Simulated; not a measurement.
```
CELL_PARAMETERS angstrom
      0.00000     5.61431     5.61431
      5.62973    -0.01727     5.63158
      5.62973     5.63158    -0.01727
ATOMIC_POSITIONS crystal
  Ag 0.00000 0.00000 0.00000
  Na 0.00000 0.00000 0.50000
  Na 0.00000 0.50000 0.00000
  Ag 0.00000 0.50000 0.50000
  Ag 0.50000 0.00000 0.00000
  Ag 0.50000 0.00000 0.50000
  Ag 0.50000 0.50000 0.00000
  Ag 0.50000 0.50000 0.50000
  Cl 0.25324 0.25000 0.25000
  Cl 0.25187 0.24813 0.74813
  Cl 0.25187 0.74813 0.24813
  Cl 0.25324 0.75000 0.75000
  Cl 0.74676 0.25000 0.25000
  Cl 0.74813 0.25187 0.75187
  Cl 0.74813 0.75187 0.25187
  Cl 0.74676 0.75000 0.75000
```

Calculation: PBE (plane waves to 420 eV, PAW). Spin–orbit coupling is left out; PBE gaps are too small against experiment. Its k-point mesh 4×4×4, Fermi–Dirac width 0.01 eV.

### Question
Give the composition and order of this alloy cell, and its volume, bond lengths and gap.

### Answer
A 16-atom cell of (Na,Ag)Cl started in the rock salt structure, site fractions Na 0.250, Ag 0.750, short-range order -0.11 among the nearest mixed sites of the first mixed sublattice (0 is random, a negative value favours unlike neighbours), space group Cmmm at the end, an ordered arrangement that its symmetry holds.
- volume per atom: 22.32 Å³
- Ag–Cl bonds (within 1.22 times the sum of covalent radii): 2.809 Å on average, from 2.794 to 2.816 (36)
- Cl–Na bonds (within 1.22 times the sum of covalent radii): 2.835 Å on average, from 2.834 to 2.836 (12)
- PBE gap over the mesh and listed points off it: 1.25 eV
